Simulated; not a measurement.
The reference is KMgF3 in the cubic perovskite structure (space group Pm-3m, No. 221; a = 3.991 Å). Axes: x, y, z lie along the cube axes.

Modification: biaxial strain −2.53 %, plane normal [110], relaxed out of plane (Cartesian); in-plane vectors clamped, the third vector and the atoms free.

Levels (PAW): PBEsol (420 eV, no spin-orbit coupling); r2SCAN (500 eV, no spin-orbit coupling).

The geometry is relaxed with PBEsol.

- PBEsol band gap: 7.35 eV
- PBEsol pressure: 2.83 GPa
- PBEsol smallest direct gap: 7.59 eV

Q: What does r2SCAN give at this geometry for the band gap, pressure and smallest direct gap?

A: The band gap grows by 1.14 eV to 8.49 eV; the pressure shrinks by 0.49 GPa (2.83 GPa → 2.34 GPa); the smallest direct gap rises by 1.13 eV, from 7.59 eV to 8.72 eV.

Single points use the geometry relaxed with PBEsol. Their cutoffs differ, which shifts pressures a little. No phonon test of stability was made.
